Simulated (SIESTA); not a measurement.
Worked example: relaxation of the atoms of TiTe₂ (P1, 3 atoms in the cell) in SIESTA.

Method of the run: GGA PBE, numerical atomic orbitals DZP, PseudoDojo PBE standard norm-conserving potentials (rewritten from UPF to PSML) (SIESTA).

The change in words: atoms moved at random; SCF.DM.Tolerance: 1.0E-04 → default; SCF.DM.Converge: default → false; SCF.H.Converge: default → false; SCF.FreeE.Converge: default → true; SCF.FreeE.Tolerance: default → 1.0E-03 eV; MD.TypeOfRun: default → Broyden; and 2 further keys. Reference geometry:
```yaml
crystal:
  lattice:
    - [3.82421, 0.00000, 0.00000]
    - [-1.91210, 3.31186, 0.00000]
    - [0.00000, 0.00000, 6.71825]
  atoms:
    - { symbol: Ti, position: [0.00000, 0.00000, 0.00000] }
    - { symbol: Te, position: [0.66667, 0.33333, 0.74983] }
    - { symbol: Te, position: [0.33333, 0.66667, 0.25017] }
```

Reference input (self-consistent single point, DFT, GGA PBE, numerical atomic orbitals DZP, PseudoDojo PBE standard norm-conserving potentials (rewritten from UPF to PSML)): XC.functional = GGA; XC.authors = PBE; potentials = PseudoDojo PBE standard; PAO.BasisSize = DZP; PAO.EnergyShift = 0.005 Ry; MeshCutoff = 400 Ry; kgrid.MonkhorstPack = 12 12 6; OccupationFunction = FD; ElectronicTemperature = 1160.45 K; MaxSCFIterations = 150; SCF.Mixer.Method = Broyden; SCF.Mixer.Weight = 0.2. This run's input differs from it in these lines:

```diff
@@ -18,5 +18,5 @@
 %block AtomicCoordinatesAndAtomicSpecies
-     0.000000000    0.000000000    0.000000000  1
-     0.666667000    0.333333000    0.749830000  2
-     0.333333000    0.666667000    0.250170000  2
+    -0.001717000    0.003628000    0.001926000  1
+     0.664932000    0.329149000    0.749644000  2
+     0.336784000    0.667223000    0.248429000  2
 %endblock AtomicCoordinatesAndAtomicSpecies
@@ -40,4 +40,10 @@
 SCF.Mixer.History            6
-SCF.DM.Tolerance             1.0E-04
+SCF.DM.Converge              false
+SCF.H.Converge               false
+SCF.FreeE.Converge           true
+SCF.FreeE.Tolerance          1.0E-03 eV
 Diag.ParallelOverK           true
+MD.TypeOfRun                 Broyden
+MD.Steps                     40
+MD.MaxForceTol               0.03 eV/Ang
 WriteForces                  true
```

Output (repeated stretches shortened):

```
        iscf     Eharris(eV)        E_KS(eV)     FreeEng(eV)     dDmax    Ef(eV) dHmax(eV)
   scf:    1    -7307.653626    -7315.796028    -7315.821469  1.778266 -4.109347 10.009586
   scf:    2    -7310.703327    -7316.598644    -7316.662359  0.313655 -4.862691  6.007965
   scf:    3    -7317.825391    -7318.153452    -7318.196715  0.150040 -4.545633  1.937909
   scf:    4    -7317.908893    -7318.167315    -7318.219463  0.099119 -4.785799  1.671673
   scf:    5    -7316.282075    -7317.717587    -7317.754419  0.124991 -4.510332  4.406629
   scf:    6    -7318.222889    -7318.263224    -7318.311178  0.094733 -4.742519  0.366010
   scf:    7    -7318.268340    -7318.268030    -7318.314910  0.008108 -4.721132  0.048066
   scf:    8    -7318.267213    -7318.267778    -7318.314915  0.001876 -4.722851  0.058475
SCF Convergence by FreeE criterion
|FreeE_i-FreeE_(i-1)| (eV) <     0.00100000
max |DM_out - DM_in|         :     0.0018755734
max |H_out - H_in|      (eV) :     0.0584747123
SCF cycle converged after 8 iterations

Using DM_out to compute the final energy and forces

siesta: E_KS(eV) =            -7318.2678

siesta: E_KS - E_eggbox =     -7318.2678

siesta: Atomic forces (eV/Ang):
     1    0.085917   -0.069575   -0.197400
     2   -0.011317    0.071980   -0.293056
     3   -0.074638   -0.002692    0.490958
   Tot   -0.000038   -0.000287    0.000501
   Max    0.490958
   Res    0.207899    sqrt( Sum f_i^2 / 3N )
   Max    0.490958    constrained

Stress tensor Voigt[x,y,z,yz,xz,xy] (kbar):       -1.27        0.42      -17.70        2.27        1.83       -0.65
(Free)E + p*V (eV/cell)    -7317.9866
   [... lines left out ...]
outcell: Cell volume (Ang**3)        :     85.0884
        iscf     Eharris(eV)        E_KS(eV)     FreeEng(eV)     dDmax    Ef(eV) dHmax(eV)
siesta: FreeEng =     -7318.334967
   [... lines left out ...]
siesta:     0.006898    0.000139    0.000039
siesta:     0.000139    0.007112    0.000062
siesta:     0.000039    0.000062    0.002115

siesta: Cell volume =         85.088380 Ang**3

siesta: Pressure (static):
siesta:                Solid            Molecule  Units
siesta:          -0.00005854         -0.00005930  Ry/Bohr**3
siesta:          -0.00537480         -0.00544478  eV/Ang**3
siesta:          -8.61137132         -8.72349184  kBar
```

The run converged. 

Summary of the result:
| Quantity | Result |
|---|---|
| Free energy E − TS | -7318.3350 eV |
| Fermi level (on the code's own zero) | -4.71 eV |
| Pressure | -0.86 GPa |
| Largest force (vector length) | 0.019 eV/Å |
| Relaxation steps | 7 |

The starting cell comes from a database of computed structures (which also holds hypothetical and non-ambient phases and stackings), without a prior relaxation at this level. For this run, on top of that: atoms moved at random. Spin polarisation is off, so a magnetic state, if there is one, cannot be reached. Values carry the incompleteness of an atom-centred basis.

Cost on one core of a shared machine: roughly 3 min.
